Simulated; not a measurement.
Start from Cr₂FeS₄ in the spinel structure (space group Fd-3m, No. 227; ferrimagnetic).

```
CELL_PARAMETERS angstrom
      0.00000     4.84814     4.84814
      4.84814     0.00000     4.84814
      4.84814     4.84814     0.00000
ATOMIC_POSITIONS crystal
  Cr 0.62500 0.12500 0.62500
  Cr 0.62500 0.62500 0.62500
  Cr 0.12500 0.62500 0.62500
  Cr 0.62500 0.62500 0.12500
  Fe 0.25000 0.25000 0.25000
  Fe 0.00000 0.00000 0.00000
  S  0.38200 0.85401 0.38200
  S  0.86800 0.86800 0.86800
  S  0.85401 0.38200 0.38200
  S  0.86800 0.86800 0.39599
  S  0.38200 0.38200 0.85401
  S  0.39599 0.86800 0.86800
  S  0.38200 0.38200 0.38200
  S  0.86800 0.39599 0.86800
```

Cartesian axes are those of the cell as printed.

The values are results of PBEsol, no spin-orbit coupling, not measurements.

Before the change:

The magnetic state comes out as ferrimagnetic and the pressure is 0.0 GPa. The shortest interatomic distance is 4.189 bohr.

Now apply this change: tensor shear ε_xy = −3.97 % (engineering shear γ = -0.0794), atoms relaxed at fixed cell.

### Question
Predict the new energy relative to the base, magnetic state, pressure, largest internal atomic displacement and shortest interatomic distance.

### Answer
The energy increases by 13 meV/atom; the magnetic state is still ferrimagnetic; the pressure (mean of the normal stresses, compression positive) stays essentially unchanged (-0.1 GPa after the shear, 0.0 GPa before); the largest internal atomic displacement amounts to 0.089 Å; the shortest interatomic distance drops by 0.027 bohr to 4.162 bohr.

The magnetic state is the one reached from the starting moments; the real material's order can differ, and small cells can't hold many antiferromagnetic ones. The cells carry an imposed strain or load. Whether these cells are dynamically stable was not tested. Seeded moments were not kept for the base.
